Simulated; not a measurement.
Start of a relaxation of (ZnS)2/(ZnSe)16 zinc blende (110) superlattice on ZnSe:

```xyz
36
Lattice="4.0540 0.0000 0.0000 0.0000 5.7322 0.0000 0.0000 0.0000 36.1375" Properties=species:S:1:pos:R:3 pbc="T T T"
Zn     0.0000     0.0000     0.0000
S      2.0270     1.4330     0.0000
Zn     2.0270     2.8661     1.8529
S      0.0000     4.2991     1.8529
Zn     0.0000     0.0000     3.7928
Se     2.0270     1.4330     3.7928
Zn     2.0270     2.8661     5.8198
Se     0.0000     4.2991     5.8198
Zn     0.0000     0.0000     7.8468
Se     2.0270     1.4330     7.8468
Zn     2.0270     2.8661     9.8738
Se     0.0000     4.2991     9.8738
Zn     0.0000     0.0000    11.9008
Se     2.0270     1.4330    11.9008
Zn     2.0270     2.8661    13.9277
Se     0.0000     4.2991    13.9277
Zn     0.0000     0.0000    15.9547
Se     2.0270     1.4330    15.9547
Zn     2.0270     2.8661    17.9817
Se     0.0000     4.2991    17.9817
Zn     0.0000     0.0000    20.0087
Se     2.0270     1.4330    20.0087
Zn     2.0270     2.8661    22.0357
Se     0.0000     4.2991    22.0357
Zn     0.0000     0.0000    24.0627
Se     2.0270     1.4330    24.0627
Zn     2.0270     2.8661    26.0896
Se     0.0000     4.2991    26.0896
Zn     0.0000     0.0000    28.1166
Se     2.0270     1.4330    28.1166
Zn     2.0270     2.8661    30.1436
Se     0.0000     4.2991    30.1436
Zn     0.0000     0.0000    32.1706
Se     2.0270     1.4330    32.1706
Zn     2.0270     2.8661    34.1976
Se     0.0000     4.2991    34.1976
```

Method: PBE (plane waves to 420 eV, PAW). No spin–orbit coupling. Its k-point mesh 6×4×1, Fermi–Dirac width 0.01 eV.

Held fixed: cell quantities a, b, angles; free forces relaxed under 0.02 eV/Å.

What does it relax into, and how much energy is released?

The energy falls by 0.074 eV, and the end has space group Pmn2_1, which the start had and the run cannot lower.

```xyz
36
Lattice="4.0540 0.0000 0.0000 0.0000 5.7322 0.0000 0.0000 0.0000 36.1489" Properties=species:S:1:pos:R:3 pbc="T T T"
Zn     0.0000     0.0969     0.0279
S      2.0270     1.4382    -0.0063
Zn     2.0270     2.9630     1.8256
S      0.0000     4.3043     1.8598
Zn     0.0000    -0.0241     3.7724
Se     2.0270     1.4351     3.7978
Zn     2.0270     2.8549     5.8332
Se     0.0000     4.2941     5.8196
Zn     0.0000    -0.0079     7.8490
Se     2.0270     1.4249     7.8578
Zn     2.0270     2.8606     9.8822
Se     0.0000     4.2935     9.8787
Zn     0.0000    -0.0054    11.9059
Se     2.0270     1.4277    11.9082
Zn     2.0270     2.8615    13.9344
Se     0.0000     4.2945    13.9335
Zn     0.0000    -0.0043    15.9604
Se     2.0270     1.4287    15.9612
Zn     2.0270     2.8620    17.9880
Se     0.0000     4.2951    17.9875
Zn     0.0000    -0.0041    20.0145
Se     2.0270     1.4290    20.0149
Zn     2.0270     2.8617    22.0420
Se     0.0000     4.2948    22.0412
Zn     0.0000    -0.0046    24.0680
Se     2.0270     1.4284    24.0689
Zn     2.0270     2.8607    26.0965
Se     0.0000     4.2937    26.0942
Zn     0.0000    -0.0055    28.1202
Se     2.0270     1.4274    28.1238
Zn     2.0270     2.8582    30.1534
Se     0.0000     4.2910    30.1446
Zn     0.0000    -0.0112    32.1692
Se     2.0270     1.4280    32.1828
Zn     2.0270     2.8420    34.2301
Se     0.0000     4.3012    34.2047
```
